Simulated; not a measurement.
Starting geometry of a relaxation of a model of amorphous Ti₂₀O₄₀Cu, as a machine-learned potential (CHGNet) left it. It is a model cell: composition and starting density were chosen by hand, and all elements were melted together.

```
CuTi20O40
1.0
    9.07672     0.00000     0.00000
    0.00000     9.07672     0.00000
    0.00000     0.00000     9.07672
Ti O Cu
20 40 1
Direct
  0.33529   0.91004   0.26872
  0.80372   0.52165   0.14077
  0.98573   0.98937   0.43338
  0.97106   0.84645   0.13788
  0.26701   0.83902   0.88707
  0.10479   0.31475   0.53536
  0.31469   0.06518   0.61760
  0.67752   0.34909   0.83993
  0.93540   0.20246   0.17564
  0.74025   0.50563   0.53249
  0.20860   0.70103   0.51555
  0.87440   0.73534   0.81850
  0.54678   0.20149   0.19724
  0.05950   0.45924   0.90033
  0.51680   0.67979   0.71235
  0.43903   0.46508   0.02134
  0.67139   0.14641   0.57276
  0.98883   0.10632   0.80059
  0.58974   0.84534   0.05804
  0.49806   0.60620   0.30836
  0.53821   0.80874   0.27229
  0.91865   0.91870   0.77306
  0.70831   0.53337   0.33224
  0.36410   0.84456   0.06530
  0.23897   0.02250   0.81431
  0.51533   0.06152   0.65597
  0.61563   0.19100   0.38425
  0.61922   0.03498   0.08752
  0.17388   0.50457   0.52162
  0.37410   0.10057   0.23079
  0.03027   0.61391   0.77657
  0.08139   0.30966   0.76779
  0.75919   0.30745   0.15250
  0.50734   0.60948   0.51274
  0.58851   0.59997   0.09116
  0.51761   0.51675   0.82252
  0.12677   0.91843   0.25554
  0.44272   0.40415   0.22073
  0.79378   0.78180   0.00967
  0.81652   0.48387   0.91578
  0.30524   0.72628   0.70933
  0.53236   0.82464   0.85395
  0.28855   0.66765   0.31300
  0.90230   0.40260   0.53483
  0.79420   0.18783   0.78101
  0.93931   0.66460   0.22052
  0.73963   0.67103   0.67030
  0.00717   0.11685   0.00451
  0.80679   0.00801   0.51719
  0.52871   0.28495   0.96918
  0.31752   0.90893   0.48192
  0.03688   0.79841   0.50309
  0.04108   0.21056   0.35109
  0.08818   0.80335   0.97293
  0.87371   0.00609   0.23816
  0.63485   0.35655   0.63410
  0.07606   0.09248   0.59699
  0.24718   0.50793   0.97147
  0.00814   0.41479   0.11068
  0.30201   0.24526   0.53984
  0.14532   0.54514   0.21295
```

Level of theory: PBE, scalar-relativistic without spin-orbit coupling (plane waves to 420 eV, PAW). Sampling: the zone centre alone; Fermi-Dirac width 0.02 eV; collinear spin, started from a total moment of 1 μB (at the end a net moment of 1.0 μB). The cell is held.

Cut-offs for bonds: Ti-Ti 3.12 Å, Ti-O 2.54 Å, Ti-Cu 3.01 Å, O-O 1.58 Å, O-Cu 2.38 Å, Cu-Cu 2.90 Å. Two cations that share two anions don't count as bonded, nor two that share one unless they lie closer than Ti-Ti 3.04 Å, Ti-Cu 2.93 Å, Cu-Cu 2.82 Å.

Question: What does the relaxation do?

Answer: The energy falls by 7 meV/atom in 20 steps, and the largest force component goes from 0.51 to 0.014 eV/Å. Self-consistency was reached. Stress components of up to 4.3 GPa stay. Mean coordination at one set of cut-offs (metal atoms count anions alone where O, N, F or Cl are present): Ti 5.45 to 5.35, O 2.80 to 2.77, Cu 3.00 to 4.00.

Question: How do the atoms move (Å, apart from the cell's own change and a common shift)?

Answer: 
```json
[
 {"atom": "Cu61", "dx": "-0.41", "dy": "-0.19", "dz": "0.73"},
 {"atom": "O48", "dx": "-0.03", "dy": "0.29", "dz": "-0.15"},
 {"atom": "O40", "dx": "-0.07", "dy": "-0.24", "dz": "0.11"},
 {"atom": "O31", "dx": "-0.09", "dy": "-0.14", "dz": "0.22"},
 {"atom": "O29", "dx": "-0.01", "dy": "0.01", "dz": "-0.23"},
 {"atom": "Ti14", "dx": "0.00", "dy": "-0.19", "dz": "0.10"},
 {"atom": "O58", "dx": "0.00", "dy": "-0.19", "dz": "-0.02"},
 {"atom": "O33", "dx": "-0.01", "dy": "-0.03", "dz": "0.18"},
 {"atom": "O55", "dx": "0.08", "dy": "-0.01", "dz": "-0.13"},
 {"atom": "O43", "dx": "0.11", "dy": "0.10", "dz": "0.02"},
 {"atom": "O22", "dx": "0.11", "dy": "0.01", "dz": "-0.10"},
 {"atom": "O25", "dx": "0.12", "dy": "0.04", "dz": "-0.05"},
 {"atom": "O45", "dx": "-0.04", "dy": "-0.05", "dz": "-0.11"},
 {"atom": "O34", "dx": "-0.03", "dy": "0.12", "dz": "0.04"},
 {"atom": "O27", "dx": "-0.11", "dy": "-0.07", "dz": "-0.01"},
 {"atom": "O32", "dx": "-0.02", "dy": "0.01", "dz": "-0.13"},
 {"atom": "O59", "dx": "0.01", "dy": "-0.03", "dz": "0.12"},
 {"atom": "O49", "dx": "0.06", "dy": "0.02", "dz": "-0.11"},
 {"atom": "Ti18", "dx": "-0.05", "dy": "0.06", "dz": "-0.09"},
 {"atom": "Ti5", "dx": "0.09", "dy": "0.06", "dz": "-0.04"},
 {"atom": "O54", "dx": "0.05", "dy": "0.09", "dz": "-0.05"},
 {"atom": "O60", "dx": "0.03", "dy": "0.09", "dz": "0.06"},
 {"atom": "Ti13", "dx": "-0.10", "dy": "0.03", "dz": "0.00"},
 {"atom": "O21", "dx": "0.06", "dy": "0.09", "dz": "-0.01"},
 {"atom": "O42", "dx": "-0.10", "dy": "0.02", "dz": "-0.01"},
 {"atom": "Ti8", "dx": "-0.07", "dy": "-0.07", "dz": "-0.03"},
 {"atom": "O39", "dx": "0.00", "dy": "0.06", "dz": "-0.08"},
 {"atom": "O46", "dx": "0.00", "dy": "-0.04", "dz": "-0.09"},
 {"atom": "Ti11", "dx": "0.09", "dy": "0.04", "dz": "-0.02"},
 {"atom": "Ti4", "dx": "0.05", "dy": "-0.05", "dz": "-0.07"},
 {"atom": "O56", "dx": "0.00", "dy": "-0.02", "dz": "-0.09"},
 {"atom": "O36", "dx": "0.08", "dy": "-0.01", "dz": "0.05"},
 {"atom": "Ti7", "dx": "0.06", "dy": "0.07", "dz": "-0.02"},
 {"atom": "O30", "dx": "-0.08", "dy": "0.03", "dz": "-0.03"},
 {"atom": "O50", "dx": "-0.04", "dy": "0.00", "dz": "0.08"},
 {"atom": "Ti3", "dx": "0.07", "dy": "0.01", "dz": "-0.06"},
 {"atom": "O57", "dx": "0.07", "dy": "0.00", "dz": "-0.05"},
 {"atom": "O41", "dx": "-0.05", "dy": "-0.05", "dz": "0.03"},
 {"atom": "O37", "dx": "0.03", "dy": "-0.07", "dz": "-0.02"},
 {"atom": "Ti2", "dx": "-0.06", "dy": "-0.05", "dz": "0.01"},
 {"atom": "Ti20", "dx": "0.04", "dy": "0.07", "dz": "0.01"},
 {"atom": "O38", "dx": "0.01", "dy": "0.06", "dz": "0.04"},
 {"atom": "Ti12", "dx": "0.05", "dy": "0.05", "dz": "-0.02"},
 {"atom": "Ti17", "dx": "0.01", "dy": "-0.02", "dz": "-0.07"},
 {"atom": "O53", "dx": "0.01", "dy": "-0.07", "dz": "0.00"},
 {"atom": "O52", "dx": "0.07", "dy": "-0.01", "dz": "0.01"},
 {"atom": "O26", "dx": "0.06", "dy": "-0.04", "dz": "-0.01"},
 {"atom": "O23", "dx": "-0.01", "dy": "0.03", "dz": "0.06"},
 {"atom": "O35", "dx": "-0.02", "dy": "0.05", "dz": "0.03"},
 {"atom": "O51", "dx": "-0.01", "dy": "0.06", "dz": "-0.01"},
 {"atom": "O28", "dx": "-0.05", "dy": "0.03", "dz": "-0.02"},
 {"atom": "O47", "dx": "0.00", "dy": "0.00", "dz": "0.06"},
 {"atom": "O44", "dx": "0.04", "dy": "0.03", "dz": "-0.03"},
 {"atom": "Ti6", "dx": "0.00", "dy": "-0.01", "dz": "-0.05"},
 {"atom": "Ti9", "dx": "-0.01", "dy": "0.04", "dz": "-0.02"},
 {"atom": "Ti10", "dx": "0.03", "dy": "0.01", "dz": "0.03"},
 {"atom": "O24", "dx": "0.01", "dy": "-0.03", "dz": "0.02"},
 {"atom": "Ti15", "dx": "0.00", "dy": "-0.02", "dz": "0.03"},
 {"atom": "Ti19", "dx": "0.00", "dy": "0.03", "dz": "0.01"},
 {"atom": "Ti1", "dx": "0.02", "dy": "-0.01", "dz": "0.00"},
 {"atom": "Ti16", "dx": "-0.01", "dy": "0.01", "dz": "0.01"}
]
```
